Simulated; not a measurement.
## Several settings converged on the (001) slab of Ag (cut from a parent of space group no. 225; 4 atoms in the cell)

```xyz
4
Lattice="2.9065 0.0000 0.0000 -2.9065 2.9065 0.0000 0.0000 0.0000 20.1657" Properties=species:S:1:pos:R:3 pbc="T T T"
Ag     0.0000     0.0000     9.0552
Ag    -1.4533     1.4533     7.0000
Ag     0.0000     0.0000    13.1657
Ag    -1.4533     1.4533    11.1105
```

Base method: PBE, PAW files (plane waves).

Base settings: basis.ecutwfc = 420 eV; kpoints.mp_grid.grid = 14 14 1; hamiltonian.xc = pbe; hamiltonian.pseudopotentials = {kind: paw} (the program's default PAW files); scf.occupations.method = fermi_dirac; scf.occupations.width = 0.1 eV.

The count of work is k-points × plane waves × bands × iterations; it is no time. Core times come from one kind of shared machine, to one figure; runs under 30 s give none.

**The vacuum**

The mesh stays at the base's, so the ladder's end is converged at best in this setting alone.

Only quantities that move along the ladder and can be compared are tabulated.

| vacuum between outermost atoms (Å) | free energy less the last step's (meV/atom) | largest difference of a force vector from the last step's (eV/Å) | count of work / last |
|---|---|---|---|
| 3.0 | -149.62 | 0.531 | 0.28 |
| 4.0 | -59.95 | 0.218 | 0.25 |
| 5.0 | -20.55 | 0.060 | 0.28 |
| 6.0 | -6.18 | 0.007 | 0.33 |
| 7.0 | -1.73 | 0.001 | 0.36 |
| 8.0 | -0.45 | 0.001 | 0.39 |
| 10.0 | -0.02 | 0.000 | 0.45 |
| 12.0 | 0.00 | 0.000 | 0.50 |
| 14.0 | 0.00 | 0.000 | 0.56 |
| 17.0 | 0.00 | 0.000 | 0.64 |
| 20.0 | 0.00 | 0.000 | 0.73 |
| 25.0 | 0.00 | 0.000 | 0.86 |
| 30.0 | 0.00 | 0.000 | 1.0 |

Smallest vacuum between outermost atoms (Å) that holds the free energy within 1 meV/atom of the last step, with all finer ones: 8.0, at 0.39 of the last step's count of work; the step before is off by 1.7 meV/atom.

Smallest vacuum between outermost atoms (Å) that holds the forces within 0.005 eV/Å of the last step, with all finer ones: 7.0, at 0.36 of the last step's count of work; the step before is off by 0.007 eV/Å.

**The depth of the slab**

On a (001) slab of Ag (cut from a parent of space group no. 225; 2 atoms in the cell), and deeper slabs.

Surface energy = (E_slab − N e_bulk)/2A, with e_bulk from the bulk crystal on its finest mesh (560 k-points); errors per atom of slab and bulk, whose meshes differ, grow with N.

The mesh stays at the base's, so the ladder's end is converged at best in this setting alone.

Only quantities that move along the ladder and can be compared are tabulated.

| atoms | unrelaxed surface energy (J/m²) | count of work / last | core time / last (rough) |
|---|---|---|---|
| 2 | 0.843 | 0.050 | – |
| 4 | 0.819 | 0.14 | – |
| 6 | 0.816 | 0.26 | – |
| 8 | 0.815 | 0.40 | – |
| 10 | 0.814 | 0.57 | 0.5 |
| 12 | 0.814 | 0.77 | 0.7 |
| 14 | 0.813 | 1.0 | 1 |

Smallest size that holds the unrelaxed surface energy within 0.01 J/m² of the last step, with all finer ones: 4, at 0.14 of the last step's count of work; the step before is off by 0.030 J/m².

On the base run: the starting cell has typed, rounded lattice constants, without a prior relaxation at this level. The slab is cut from that crystal, and its faces are unrelaxed. Its lattice was rescaled by up to half a per cent.

Keys are those of the program.
